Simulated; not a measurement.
Consider this model of trigonal Se. The frame is taken from a snapshot of dynamics held at 150 K (mean kinetic temperature of the stretch 149 K), run with the CHGNet potential and a short-range wall. The name is that of the starting crystal, which the dynamics can distort; the cell is held at a set size, which can lie a per cent or two off the relaxed lattice, and any defect was built in by hand and is neutral. The stretch lasted under a few ps.

```xyz
108
Lattice="13.6574 0.0000 0.0000 0.0000 15.7702 0.0000 0.0000 0.0000 15.2225" Properties=species:S:1:pos:R:3 pbc="T T T"
Se     3.9178     0.7217     3.3252
Se     1.6773     3.3669     0.1600
Se     1.0774    15.5912     1.6029
Se     2.1487     5.1470     3.6421
Se     3.7696     7.0115     0.0794
Se     3.1017     3.9949     1.9198
Se     4.2547     0.7010     8.2036
Se     1.9543     3.2415     5.0996
Se     1.0447     0.2707     6.6416
Se     1.8156     4.4506     8.6303
Se     3.9419     7.0511     5.2441
Se     3.2157     3.6100     6.9700
Se     3.8868     0.6675    13.4506
Se     1.9014     2.9974    10.5118
Se     0.6795    15.7606    11.8696
Se     1.8494     4.8528    13.5858
Se     4.0657     6.8293    10.0768
Se     3.3488     3.9436    12.0241
Se     4.3663     8.6741     3.4550
Se     1.9539    11.1807    15.1489
Se     0.9103     8.0461     1.6449
Se     1.5755    12.5094     3.3089
Se     3.9849    14.8586    15.1448
Se     3.3713    12.0157     1.6880
Se     3.8914     8.6277     8.5798
Se     1.6302    11.1196     5.1054
Se     0.8169     8.0951     7.0415
Se     1.6799    12.6751     8.5584
Se     3.8080    14.8902     4.9704
Se     3.0967    11.8679     6.8443
Se     3.6619     8.5585    13.4435
Se     1.9715    11.0595    10.1476
Se     0.8798     7.7562    11.6481
Se     2.0124    12.9866    13.5459
Se     4.1018    14.9300    10.0641
Se     3.3613    11.9757    11.9200
Se     9.0656     0.9350     3.3670
Se     6.1411     3.1221     0.0239
Se     5.4268    15.5116     1.6682
Se     6.4289     4.6081     3.3495
Se     8.4557     6.9791    15.0500
Se     7.8344     3.9348     1.5115
Se     8.7222     0.7846     8.4292
Se     6.3254     3.0421     5.2331
Se     5.5616    15.4846     6.4641
Se     6.6997     4.7739     8.5822
Se     8.7119     6.8223     5.1514
Se     7.8737     3.8122     6.8088
Se     8.9813     1.0166    13.5192
Se     6.5603     2.8236     9.9880
Se     5.4436    15.5795    11.8462
Se     6.1280     4.5421    13.3652
Se     8.7805     7.2002    10.2757
Se     7.7264     3.4646    11.9563
Se     8.6072     8.3426     3.3677
Se     6.3091    11.0014    15.0640
Se     5.3871     7.8259     1.4817
Se     6.1686    12.6238     3.4754
Se     8.5730    15.1412    15.1041
Se     7.5647    11.8826     1.6352
Se     8.6102     8.6736     8.5122
Se     6.1582    10.9268     5.1844
Se     5.4455     8.0776     6.8533
Se     6.2506    12.4215     8.7785
Se     8.6399    14.9924     5.0329
Se     7.6523    11.7264     6.9066
Se     9.0335     8.8533    13.7782
Se     6.6629    10.5095    10.0072
Se     5.2952     7.8121    11.9064
Se     6.7417    12.6429    13.4790
Se     8.7107    14.8340    10.0246
Se     7.9217    11.5580    11.7311
Se    13.2443     0.7995     3.0956
Se    10.9047     3.3204     0.2511
Se    10.0713    15.3087     1.7366
Se    10.9402     4.9150     3.1589
Se    13.3728     7.0212    15.0371
Se    12.5632     4.1781     1.6749
Se    13.1514     0.8249     8.3571
Se    10.7104     3.1838     4.7738
Se    10.1349     0.0052     6.6530
Se    10.8188     4.6421     8.4143
Se    13.1459     7.3771     5.2292
Se    12.1860     4.0076     6.7260
Se    12.9096     0.8444    13.5382
Se    11.2146     3.0450    10.1132
Se    10.0969     0.0722    11.6668
Se    10.8818     4.8153    13.5524
Se    13.3232     6.7472     9.9638
Se    12.3544     4.1748    11.7801
Se    13.0288     8.7787     3.3334
Se    10.7109    11.4036     0.1821
Se     9.9722     7.4670     1.6751
Se    10.3626    12.8781     3.6391
Se    13.1731    14.8316    15.1555
Se    11.9259    12.4119     1.9481
Se    12.9151     8.8119     8.7082
Se    10.9802    11.2092     5.1168
Se    10.1858     7.9926     6.6659
Se    11.2314    12.8300     8.4411
Se    13.2258    15.2356     5.0283
Se    12.7425    12.0060     6.5868
Se    13.1613     8.7608    13.4605
Se    11.2205    11.1120    10.0266
Se    10.2298     7.9921    11.9233
Se    10.7305    12.7231    13.4123
Se    12.9159    15.0963    10.0669
Se    12.4076    12.0991    11.9488
```

These are PBE, scalar-relativistic without spin-orbit coupling, PAW (unnamed code default set, large-core Se) (plane waves to 420 eV) values and carry that method's errors. Sampling: the zone centre alone; Fermi-Dirac width 0.02 eV; no spin polarisation.

Problem. What static pressure (without the ions' kinetic part) does the frame have on this sampling and cutoff?

Solution. 1.66 GPa

Problem. Which atoms bear the largest forces, and how large is the r.m.s. force component?

Solution. Se79 (1.62 eV/Å along [-0.22, 0.95, -0.21]), Se6 (1.59 eV/Å along [0.89, -0.14, -0.44]), Se14 (1.42 eV/Å along [-0.50, -0.63, -0.59]), Se84 (1.35 eV/Å along [0.27, -0.26, -0.93]), Se76 (1.34 eV/Å along [-0.44, 0.26, 0.86]), Se57 (1.31 eV/Å along [0.73, 0.05, 0.69]), Se32 (1.29 eV/Å along [-0.23, -0.46, 0.86]), Se26 (1.29 eV/Å along [0.04, -0.98, 0.20]). The r.m.s. component is 0.49 eV/Å.
